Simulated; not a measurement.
**rock-salt ScAs (0 0 1) on zinc-blende InAs (0 0 1) (film strained to the substrate, started from cuts of the bulks and a machine-learned relaxation; slabs As20In24 and As20Sc20, which can lie off the formulas)**

A periodic stack without vacuum, rock-salt ScAs (0 0 1) on zinc-blende InAs (0 0 1) (film strained to the substrate, started from cuts of the bulks and a machine-learned relaxation; slabs As20In24 and As20Sc20, which can lie off the formulas): substrate slab As20In24, film As20Sc20, surface cells [[2, 0], [2, 2]] and [[-3, -1], [-1, -2]], film strained by +0.9 and +0.9 %, outermost planes In/In and AsSc/AsSc as cut, which need not be the usual terminations and can put a slab off its formula.

The start was prepared with a machine-learned potential, and the result is one local minimum, with the in-plane cell held and forces under 0.04 eV/Å; the film can end far from its bulk form.

Level of theory: PBE (plane waves to 420 eV, PAW). Spin–orbit coupling is left out; the runs are not spin-polarised; PBE gaps are too small against experiment. Its k-point mesh 3×3×1, Fermi–Dirac width 0.05 eV.

The interface area comes out as 76.5 Å², the period is 28.55 Å and the heights between the nearest atoms of the two slabs at the two interfaces is 2.29 and 2.28 Å. The In–Sc contacts across the interfaces within 1.22 times the sum of covalent radii comes out as 12, mean 3.28 Å and the As–In contacts across the interfaces within 1.22 times the sum of covalent radii is 8, mean 2.84 Å.

```
CELL_PARAMETERS angstrom
      8.74781     0.00077    -0.03338
      0.00089     8.73715     0.43322
     -1.20481     2.53748    28.71927
ATOMIC_POSITIONS crystal
  As 0.94766 0.30458 0.09937
  As 0.47055 0.31100 0.09120
  As 0.93557 0.80721 0.09858
  As 0.40990 0.80938 0.09031
  As 0.97027 0.21030 0.31061
  As 0.47381 0.20756 0.31265
  As 0.97586 0.71245 0.31270
  As 0.47555 0.70600 0.31479
  As 0.21426 0.01246 0.20386
  As 0.70175 0.00153 0.20357
  As 0.21290 0.51084 0.20501
  As 0.70182 0.50792 0.20475
  As 0.00741 0.07825 0.53494
  As 0.50551 0.13920 0.53422
  As 0.00534 0.60511 0.52668
  As 0.50681 0.61841 0.52628
  As 0.23706 0.91536 0.42068
  As 0.73610 0.91595 0.42183
  As 0.24001 0.40380 0.42025
  As 0.74684 0.40481 0.42154
  In 0.95063 0.03025 0.15316
  In 0.44911 0.03409 0.14608
  In 0.94994 0.53207 0.15404
  In 0.44856 0.53575 0.14766
  In 0.71730 0.45298 0.04512
  In 0.19618 0.36550 0.04912
  In 0.67165 0.79017 0.04847
  In 0.14970 0.70614 0.04487
  In 0.97847 0.94003 0.36684
  In 0.47951 0.93556 0.36723
  In 0.98396 0.43422 0.36526
  In 0.48572 0.42858 0.36804
  In 0.71029 0.23079 0.25687
  In 0.21686 0.23617 0.25855
  In 0.71474 0.73061 0.25977
  In 0.22107 0.73692 0.25893
  In 0.13796 0.80431 0.58013
  In 0.47601 0.85233 0.57642
  In 0.05234 0.32646 0.57715
  In 0.39130 0.37151 0.58052
  In 0.74911 0.13466 0.47915
  In 0.24717 0.13412 0.47779
  In 0.74868 0.63723 0.47249
  In 0.24699 0.63617 0.47121
  As 0.19162 0.30531 0.76785
  As 0.79065 0.50491 0.76477
  As 0.98910 0.90718 0.76434
  As 0.59379 0.10395 0.76557
  As 0.39119 0.70277 0.76703
  As 0.07093 0.64875 0.66682
  As 0.67245 0.84883 0.66071
  As 0.87866 0.25642 0.66117
  As 0.48152 0.45043 0.66735
  As 0.27709 0.04969 0.66755
  As 0.21703 0.21818 0.96494
  As 0.82124 0.41271 0.95831
  As 0.01908 0.82380 0.95794
  As 0.62571 0.01206 0.96420
  As 0.42054 0.61783 0.95869
  As 0.10315 0.56358 0.85875
  As 0.70652 0.76282 0.85768
  As 0.90542 0.16282 0.85956
  As 0.50485 0.35896 0.86115
  As 0.30691 0.96440 0.86084
  Sc 0.09100 0.60792 0.76468
  Sc 0.68801 0.80495 0.76290
  Sc 0.89372 0.20698 0.76363
  Sc 0.49123 0.40196 0.76588
  Sc 0.29145 0.00551 0.76509
  Sc 0.18743 0.34282 0.67613
  Sc 0.77705 0.54686 0.67312
  Sc 0.97768 0.95306 0.67222
  Sc 0.57730 0.14156 0.67331
  Sc 0.36837 0.74861 0.67548
  Sc 0.12151 0.53148 0.95016
  Sc 0.71654 0.71278 0.94945
  Sc 0.91929 0.12107 0.95146
  Sc 0.51416 0.32026 0.95324
  Sc 0.32522 0.92048 0.95304
  Sc 0.20481 0.26381 0.86263
  Sc 0.80288 0.46200 0.86002
  Sc 0.00746 0.86307 0.85964
  Sc 0.60729 0.05858 0.86140
  Sc 0.40552 0.66181 0.86152
```
